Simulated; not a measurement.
Troubleshooting the program: a failed run on CdSe (P6_3mc, 8 atoms in the cell). The aim is a self-consistent single point with DFT, LDA (PW92), plane waves, default PAW files made with PBE.

Cell that was meant: a = 4.3352 Å, b = 4.3352 Å, c = 14.1924 Å, α = 90.00°, β = 90.00°, γ = 120.00°.

Part of the input:

```yaml
  occupations:
    method: cold
    width: 0.0073 Ry
  max_iter: 2
output:
  forces: true
  eigenvalues: true
```

Output (repeated stretches shortened):

```
SCF iter   1: F=—  HF=-54008.808868 eV  |F-HF|=—  |Δ(HF+E_count)|=         —  Δρ=7.27e-3  dr2=9.91e-2  ethr=1.77e-3  ⟨swp⟩=5.8  Hψ=18620  notcnv=0
all-band conjugate gradients solve this SCF's bands
preconditioner: auto → Resta (q_TF=auto, 2.522 Å⁻¹)
SCF iter   2: F=—  HF=-54008.787179 eV  |F-HF|=—  |Δ(HF+E_count)|=   2.90e-2  S|Δr|=   3.30e-2  Δρ=2.87e-3  dr2=1.63e-2  ethr=6.88e-5  ⟨swp⟩=4.9  Hψ=11569  notcnv=0
   [... lines left out ...]
Error: did not converge after 2 iterations: dr2 = 1.63e-2 (threshold 1.00e-7), under the density mixer `msr1`, which `scf.mixing.algorithm: auto` chose by the deck's other keys (type `scf.mixing.algorithm: msr1` to keep it); raise `scf.max_iter`, which need not help a stalled SCF, or adjust the mixing (`scf.mixing`) or, under a smearing, its width (`scf.occupations.width`, in either direction: another width is another result); this SCF holds its density and magnetisation to the symmetry operations that it keeps, and cannot end on a state that breaks one of them: if the state sought breaks one, re-run with `crystal.symmetry.detect: false`, without `crystal.symmetry.time_reversal: [...]
```

Q: Find the mistake and give the fix.

A: The fault is an iteration limit that is too low. The loop is cut before its threshold is met, so whatever is printed at the end is not self-consistent. To fix it, raise the limit, or leave it to the default. The run ended unconverged after 2 iterations.

An input that runs soundly differs in these lines (not the only fix; some lines may just follow from the change or write a value another way):
```diff
-  max_iter: 2
```

With that input, the run converged in 10 iterations: free energy E − TS (on the zero of these files) -54008.7954 eV; top of the valence band (on the code's own zero) 6.79 eV; gap on the k-point mesh 0.30 eV; pressure -3.15 GPa; largest force (vector length) 0.085 eV/Å (DFT, LDA (PW92), plane waves, default PAW files made with PBE).

On the sound input: the starting cell was generated: these elements placed on a structure prototype, without a prior relaxation; it need not be a known phase or ordering of this composition. Its lattice was rescaled by a random factor within 2.5 % of one. With a pressure of about -3 GPa the cell is away from its equilibrium volume at this level. The program's pressure includes its estimate of the finite-basis (Pulay) stress.

Keys are those of the program.
